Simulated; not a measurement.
Base system: Ni in the fcc (Cu type) structure (space group Fm-3m, No. 225; a = 3.5206 Å; ferromagnetic; relaxed with 0.1 eV smearing). Axes: x, y, z lie along the cube axes.

Method: Kohn–Sham DFT with the PBE functional, run with PAW and 420 eV plane waves, no spin-orbit coupling.

Before the change:

The band gap is zero.

Perturbation: uniaxial stress, 5 GPa tension along z; all other stress components relax to zero.

**Question.** Predict the new band gap.

**Answer.** The band gap remains zero.

**Question.** What does the calculation give for the mean lateral Poisson ratio after the change?

**Answer.** The mean lateral Poisson ratio comes out as 0.34.

**Question.** Predict the new energy relative to the base.

**Answer.** The energy grows by 5.0 meV/atom.

Other magnetic orders, which the real material may have, were not ruled out. Load acts through the strain it causes; cell and atoms are relaxed under it. Beyond what the load breaks, stability against distortions was not tested.
